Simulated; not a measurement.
Starting geometry of a relaxation of a model of amorphous Hf$_{27}$O$_{45}$N$_{6}$, as a machine-learned potential (CHGNet) left it. It is a model cell: composition and starting density were chosen by hand, and all elements were melted together.

```
CELL_PARAMETERS angstrom
      9.91183     0.00000     0.00000
      0.00000     9.91183     0.00000
      0.00000     0.00000     9.91183
ATOMIC_POSITIONS crystal
  Hf 0.37667 0.12875 0.33969
  Hf 0.50852 0.75509 0.71923
  Hf 0.03017 0.03352 0.36232
  Hf 0.41589 0.94368 0.96588
  Hf 0.10524 0.46471 0.65471
  Hf 0.52055 0.62934 0.05700
  Hf 0.97978 0.38286 0.28524
  Hf 0.95001 0.28770 0.88732
  Hf 0.81249 0.56283 0.79066
  Hf 0.70587 0.02155 0.30825
  Hf 0.83602 0.66033 0.46372
  Hf 0.45928 0.40482 0.65685
  Hf 0.82623 0.27590 0.58312
  Hf 0.81821 0.92083 0.61313
  Hf 0.85596 0.73734 0.13285
  Hf 0.10707 0.83233 0.84752
  Hf 0.55874 0.11750 0.71363
  Hf 0.81038 0.02515 0.93942
  Hf 0.53920 0.75532 0.36009
  Hf 0.20457 0.76476 0.55475
  Hf 0.60008 0.41247 0.32211
  Hf 0.56059 0.24088 0.02296
  Hf 0.17633 0.14328 0.08889
  Hf 0.23005 0.13292 0.65940
  Hf 0.18767 0.80774 0.17657
  Hf 0.16083 0.52016 0.99637
  Hf 0.27698 0.48818 0.35449
  O  0.29585 0.29584 0.26232
  O  0.62291 0.28365 0.59440
  O  0.44631 0.57727 0.26680
  O  0.61212 0.92526 0.66505
  O  0.20592 0.94534 0.99774
  O  0.22503 0.99993 0.25599
  O  0.65495 0.71695 0.19055
  O  0.64582 0.58337 0.43728
  O  0.14943 0.94478 0.67137
  O  0.38967 0.79140 0.12058
  O  0.41395 0.78201 0.53028
  O  0.18264 0.12154 0.46544
  O  0.99675 0.87395 0.23394
  O  0.77367 0.94666 0.12475
  O  0.20745 0.70390 0.35472
  O  0.76904 0.71576 0.66033
  O  0.41514 0.13057 0.55402
  O  0.98346 0.81844 0.50644
  O  0.58929 0.42701 0.11382
  O  0.14363 0.31222 0.98402
  O  0.78888 0.36369 0.77720
  O  0.13428 0.49214 0.19493
  O  0.77866 0.22174 0.00399
  O  0.37195 0.05789 0.79366
  O  0.58611 0.20291 0.28200
  O  0.55571 0.78355 0.91908
  O  0.51116 0.95991 0.32486
  O  0.35430 0.54620 0.97379
  O  0.77868 0.63001 0.97564
  O  0.10252 0.67540 0.70738
  O  0.44103 0.38994 0.44979
  O  0.79717 0.35737 0.38190
  O  0.51065 0.29164 0.83374
  O  0.56161 0.55923 0.73153
  O  0.90647 0.88225 0.81651
  O  0.09569 0.40993 0.44500
  O  0.02176 0.25284 0.68624
  O  0.26877 0.33784 0.70238
  O  0.89505 0.59593 0.27409
  O  0.27732 0.55717 0.56482
  O  0.78376 0.10488 0.72872
  O  0.32528 0.79207 0.79749
  O  0.89988 0.49730 0.58953
  O  0.60081 0.05086 0.91975
  O  0.00573 0.09482 0.94946
  N  0.01870 0.19058 0.22933
  N  0.39769 0.12294 0.08393
  N  0.72715 0.84152 0.41976
  N  0.00985 0.48619 0.84708
  N  0.06881 0.71425 0.02636
  N  0.84610 0.08594 0.46383
```

These are PBE, scalar-relativistic without spin-orbit coupling (plane waves to 420 eV, PAW) values and carry that method's errors. Sampling: the zone centre alone; Fermi-Dirac width 0.02 eV; no spin polarisation. The cell may change its shape at fixed volume.

Bonds are counted up to Hf-Hf 3.34 Å, Hf-O 2.64 Å, Hf-N 2.74 Å, O-O 1.58 Å, O-N 1.64 Å, N-N 1.70 Å. Two cations that share two anions don't count as bonded, nor two that share one unless they lie closer than Hf-Hf 3.25 Å.

What does the relaxation do?

The energy falls by 18 meV/atom in 24 steps, and the largest force component goes from 0.78 to 0.027 eV/Å. The calculation finished and met its thresholds. Stress components of up to 0.3 GPa stay. Mean coordination at one set of cut-offs (metal atoms count anions alone where O, N, F or Cl are present): Hf 6.15 to 6.41, O 3.18 to 3.33, N 3.83 to 3.83.

How do the atoms move (Å, apart from the cell's own change and a common shift)?


```json
[
 {"atom": "O47", "dx": "-0.77", "dy": "0.21", "dz": "0.72"},
 {"atom": "O28", "dx": "-0.58", "dy": "0.00", "dz": "-0.12"},
 {"atom": "O49", "dx": "0.21", "dy": "0.55", "dz": "0.03"},
 {"atom": "O69", "dx": "-0.26", "dy": "-0.26", "dz": "-0.33"},
 {"atom": "N73", "dx": "-0.25", "dy": "-0.32", "dz": "0.17"},
 {"atom": "O58", "dx": "-0.06", "dy": "-0.28", "dz": "-0.31"},
 {"atom": "Hf9", "dx": "0.36", "dy": "0.21", "dz": "0.01"},
 {"atom": "O44", "dx": "0.10", "dy": "0.26", "dz": "0.29"},
 {"atom": "O57", "dx": "-0.32", "dy": "-0.05", "dz": "-0.09"},
 {"atom": "O48", "dx": "-0.04", "dy": "0.29", "dz": "0.18"},
 {"atom": "O61", "dx": "-0.28", "dy": "-0.03", "dz": "-0.18"},
 {"atom": "O42", "dx": "0.24", "dy": "0.16", "dz": "0.13"},
 {"atom": "Hf1", "dx": "0.04", "dy": "0.19", "dz": "-0.23"},
 {"atom": "Hf7", "dx": "0.20", "dy": "-0.12", "dz": "-0.16"},
 {"atom": "Hf3", "dx": "0.14", "dy": "-0.19", "dz": "0.16"},
 {"atom": "Hf23", "dx": "-0.22", "dy": "-0.07", "dz": "0.15"},
 {"atom": "Hf25", "dx": "0.02", "dy": "-0.23", "dz": "0.01"},
 {"atom": "O53", "dx": "-0.20", "dy": "0.01", "dz": "-0.12"},
 {"atom": "Hf4", "dx": "0.03", "dy": "0.11", "dz": "0.20"},
 {"atom": "N76", "dx": "0.20", "dy": "-0.12", "dz": "-0.03"},
 {"atom": "O39", "dx": "0.21", "dy": "-0.08", "dz": "0.02"},
 {"atom": "Hf12", "dx": "-0.08", "dy": "-0.09", "dz": "-0.19"},
 {"atom": "O37", "dx": "0.15", "dy": "0.07", "dz": "0.15"},
 {"atom": "O52", "dx": "0.10", "dy": "0.04", "dz": "-0.19"},
 {"atom": "O40", "dx": "0.06", "dy": "-0.19", "dz": "0.07"},
 {"atom": "N74", "dx": "-0.07", "dy": "0.16", "dz": "0.11"},
 {"atom": "O66", "dx": "-0.07", "dy": "-0.17", "dz": "-0.08"},
 {"atom": "N75", "dx": "0.05", "dy": "-0.06", "dz": "-0.18"},
 {"atom": "O46", "dx": "0.18", "dy": "0.04", "dz": "-0.06"},
 {"atom": "O51", "dx": "-0.01", "dy": "-0.16", "dz": "0.10"},
 {"atom": "Hf21", "dx": "0.14", "dy": "0.03", "dz": "-0.12"},
 {"atom": "Hf19", "dx": "-0.10", "dy": "0.10", "dz": "-0.11"},
 {"atom": "O72", "dx": "0.13", "dy": "0.02", "dz": "-0.12"},
 {"atom": "O68", "dx": "0.08", "dy": "0.07", "dz": "0.12"},
 {"atom": "Hf10", "dx": "0.15", "dy": "0.02", "dz": "0.06"},
 {"atom": "O54", "dx": "0.02", "dy": "0.15", "dz": "0.04"},
 {"atom": "N77", "dx": "-0.05", "dy": "-0.05", "dz": "-0.14"},
 {"atom": "O59", "dx": "0.14", "dy": "-0.04", "dz": "-0.05"},
 {"atom": "Hf6", "dx": "0.11", "dy": "0.02", "dz": "-0.10"},
 {"atom": "O32", "dx": "0.03", "dy": "-0.12", "dz": "0.08"},
 {"atom": "Hf8", "dx": "-0.10", "dy": "0.05", "dz": "-0.09"},
 {"atom": "O36", "dx": "-0.13", "dy": "0.04", "dz": "0.00"},
 {"atom": "Hf11", "dx": "-0.10", "dy": "-0.08", "dz": "-0.06"},
 {"atom": "Hf20", "dx": "0.01", "dy": "-0.01", "dz": "0.14"},
 {"atom": "N78", "dx": "0.02", "dy": "-0.06", "dz": "0.12"},
 {"atom": "O63", "dx": "-0.02", "dy": "0.10", "dz": "-0.08"},
 {"atom": "Hf14", "dx": "0.10", "dy": "0.01", "dz": "0.08"},
 {"atom": "Hf17", "dx": "0.06", "dy": "0.02", "dz": "0.12"},
 {"atom": "O56", "dx": "-0.10", "dy": "0.07", "dz": "-0.04"},
 {"atom": "O67", "dx": "0.06", "dy": "-0.09", "dz": "-0.04"},
 {"atom": "O29", "dx": "0.10", "dy": "0.04", "dz": "0.05"},
 {"atom": "O65", "dx": "-0.04", "dy": "-0.02", "dz": "0.11"},
 {"atom": "O55", "dx": "0.04", "dy": "-0.04", "dz": "0.09"},
 {"atom": "Hf5", "dx": "0.01", "dy": "-0.05", "dz": "-0.10"},
 {"atom": "O62", "dx": "-0.06", "dy": "-0.08", "dz": "0.05"},
 {"atom": "O71", "dx": "0.03", "dy": "0.01", "dz": "0.10"},
 {"atom": "O38", "dx": "0.06", "dy": "0.09", "dz": "0.01"},
 {"atom": "Hf22", "dx": "0.01", "dy": "0.10", "dz": "-0.03"},
 {"atom": "Hf13", "dx": "0.07", "dy": "0.02", "dz": "-0.07"},
 {"atom": "Hf2", "dx": "0.00", "dy": "-0.01", "dz": "-0.10"},
 {"atom": "O35", "dx": "-0.10", "dy": "-0.02", "dz": "0.00"},
 {"atom": "O41", "dx": "0.09", "dy": "-0.03", "dz": "0.00"},
 {"atom": "O43", "dx": "-0.06", "dy": "0.00", "dz": "-0.07"},
 {"atom": "Hf27", "dx": "0.02", "dy": "0.09", "dz": "-0.02"},
 {"atom": "O45", "dx": "0.08", "dy": "0.02", "dz": "-0.04"},
 {"atom": "O30", "dx": "0.06", "dy": "-0.05", "dz": "-0.04"},
 {"atom": "O70", "dx": "-0.04", "dy": "-0.07", "dz": "0.01"},
 {"atom": "O31", "dx": "0.06", "dy": "0.04", "dz": "-0.01"},
 {"atom": "Hf18", "dx": "0.05", "dy": "0.01", "dz": "0.06"},
 {"atom": "O64", "dx": "0.02", "dy": "-0.01", "dz": "-0.07"},
 {"atom": "O33", "dx": "0.01", "dy": "-0.05", "dz": "-0.05"},
 {"atom": "Hf15", "dx": "0.02", "dy": "-0.06", "dz": "0.03"},
 {"atom": "O34", "dx": "-0.02", "dy": "-0.03", "dz": "-0.05"},
 {"atom": "Hf24", "dx": "0.04", "dy": "-0.03", "dz": "0.04"},
 {"atom": "Hf16", "dx": "0.04", "dy": "0.02", "dz": "0.03"},
 {"atom": "O60", "dx": "-0.03", "dy": "0.02", "dz": "0.04"},
 {"atom": "Hf26", "dx": "-0.01", "dy": "-0.04", "dz": "0.02"},
 {"atom": "O50", "dx": "0.01", "dy": "0.02", "dz": "0.03"}
]
```
